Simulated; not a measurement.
The starting structures come from a database of crystals and need not be the phases stable at ambient conditions.

 Where the default PAW files enter, the runs use the earlier of the program's two default sets.

Exchange in CoF2 (P4_2/mnm, rutile, 6 atoms a cell, 11.5 Å³ an atom, 5 GPa at this level, PBE without U in place of PBEsol+U)

All values below come from PBE (plane waves, PAW).

Cell vectors (Å): (4.644, 0.000, 0.000); (0.000, 4.644, 0.000); (0.000, 0.000, 3.199).

Couplings at constrained moments on a 6×6×8 mesh. Fermi-Dirac width 0.05 eV. Tables hold the largest couplings alone.

Convention: E = −Σ J_ij e_i·e_j over ordered pairs i ≠ j of unit vectors, so each pair counts twice and J > 0 favours parallel moments.

Imposed reference state: ferromagnetic, moments Co1 2.55, Co2 2.55 μB.

| site | partner | distance (Å) | neighbours | J (meV) |
|---|---|---|---|---|
| Co1 | Co1 | 3.20 | 2 | -0.71 |
| Co2 | Co2 | 3.20 | 2 | -0.71 |
| Co1 | Co2 | 3.65 | 8 | -1.61 |
| Co1 | Co1 | 4.64 | 4 | 0.14 |
| Co2 | Co2 | 4.64 | 4 | 0.14 |
| Co1 | Co1 | 6.57 | 2 | -0.17 |
| Co2 | Co2 | 6.57 | 2 | -0.17 |

Q: What follows for the magnetic order?

A: This order is not the lowest of its own couplings; they favour another arrangement of the moments within the same cell.
